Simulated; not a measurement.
Consider VO$_{2}$ in the rutile structure (space group P4_2/mnm, No. 136; ferromagnetic).

Space group P4₂/mnm (No. 136); a = 4.5836 Å, b = 4.5836 Å, c = 2.8386 Å, α = 90.00°, β = 90.00°, γ = 90.00°

```csv
atom,site,symmetry,x,y,z
V,2a,m.mm,0.0000,0.0000,0.0000
O,4f,m.2m,0.3000,0.3000,0.0000
```

The other end (x = 1) is CrO$_{2}$ in the rutile structure (space group P4_2/mnm, No. 136; ferromagnetic): 9.62 Å³/atom, gap zero.

All numbers come from PBE (plane waves to 420 eV, PAW, no spin-orbit coupling).

For the base:

| Quantity | Value |
|---|---|
| Shortest interatomic distance | 1.922 Å |
| Largest site moment | 0.83 μB |

It is then changed as follows: a fraction x = 0.25 of the V sites is given to Cr, ordered in a cell of 12 atoms (starting symmetry Immm) and fully relaxed.

Starting cell:

```
CELL_PARAMETERS angstrom
     -4.57119     0.00000    -2.83087
      4.57119     0.00000    -2.83087
      0.00000    -4.57119     2.83087
ATOMIC_POSITIONS crystal
  V  0.00000 0.00000 0.00000
  Cr 0.50000 0.50000 0.00000
  V  0.25000 0.75000 0.50000
  V  0.75000 0.25000 0.50000
  O  0.69997 0.00000 0.69997
  O  0.19997 0.50000 0.69997
  O  0.25000 0.05003 0.80003
  O  0.75000 0.55003 0.80003
  O  0.25000 0.44997 0.19997
  O  0.75000 0.94997 0.19997
  O  0.30003 0.00000 0.30003
  O  0.80003 0.50000 0.30003
```

Question: Estimate the effect on the shortest interatomic distance.

Answer: The shortest interatomic distance shrinks by 0.041 Å, from 1.922 Å to 1.881 Å.

Question: What does the calculation give for the mixing energy after the change?

Answer: The mixing energy comes out as -0.01 eV/atom (to 0.01 eV only: unlike meshes or grids).

Question: What does the calculation give for the largest site moment after the change?

Answer: The largest site moment increases by 1.25 μB (0.83 μB → 2.08 μB).

Each cell is one ordered arrangement of few atoms, which overstates ordering effects compared with a random alloy. Stability against distortions was not tested. No Hubbard U is applied and the magnetic state is the run's own (V3CrO8 ferromagnetic; CrO2 ferromagnetic); small cells can't hold the antiferromagnetic order that many such compounds have, so gaps and moments can be off.

The program is an electronic-structure code.
